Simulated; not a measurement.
TiN (Fm-3m), PBEsol, DFPT electron-phonon coupling, linearised Boltzmann equation: Condition of this run: hydrostatic pressure 5 GPa (the target of the relaxation). phonon-limited resistivity 12.9 μΩ·cm at 300 K, current-weighted mean free path 4.7 nm, Drude plasma energy 8.02 eV.

### Question
What is the classical skin depth at 100 GHz (nonmagnetic, μ₀ = 1.257×10⁻⁶ H/m)?

### Answer
δ = √(ρ/(π f μ₀)) = 572 nm.

### Question
What Drude relaxation time do resistivity and plasma energy imply?

### Answer
ω_p = 1.22e16 s⁻¹, so τ = 1/(ε₀ ω_p² ρ) = 5.90 fs, a damping ħ/τ of 112 meV.

### Question
Estimate the resistivity of a 80 nm square wire with diffuse walls from ρ ≈ ρ₀(1 + 3ℓ/4d).

### Answer
1 + 0.75 × 4.7/80 = 1.04, so ρ ≈ 13.5 μΩ·cm and a line 1 μm long has 21.0 Ω. The formula is the free-electron limit for d well above ℓ; grain boundaries add to it.

A metal at this level (no band gap). Only scattering by harmonic phonons is included (no impurities, grain boundaries, electron-electron scattering or thermal expansion). Spin-orbit coupling is left out. Halving the electron mesh (36x36x36) moves the resistivity by up to 1 % at 300 K, the mean free path by up to 3 %. Smearing 0.20 eV; phonons on a 6x6x6 q mesh, which this run doesn't test.
